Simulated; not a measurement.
# C (space group P6/mmm, No. 191; graphene: a single flat sheet normal to the Cartesian z axis, repeated every 20 Å across vacuum)

Space group P6/mmm (No. 191); a = b = 2.4554 Å, c = 19.9966 Å, α = β = 90.00°, γ = 120.00°

```tsv
atom	site	symmetry	x	y	z
C	2c	-6m2	0.3333	0.6667	0.0000
```

All numbers come from r2SCAN+rVV10, scalar-relativistic without spin-orbit coupling. Γ-centred 15×15×2 mesh, Fermi–Dirac width 0.05 eV.

| Item | Value |
|---|---|
| Volume per atom (of the cell with its vacuum, not a property of the sheet) | 52.20 Å³ |
| Density (of the cell with its vacuum, not a property of the sheet) | 0.38 g/cm³ |
| Band gap | zero |
| Total energy | -251.437 eV/atom (σ→0; compares only within this code and set-up) |

Stability against distortions was not tested. This is not the structure that C has at room temperature and ambient pressure.
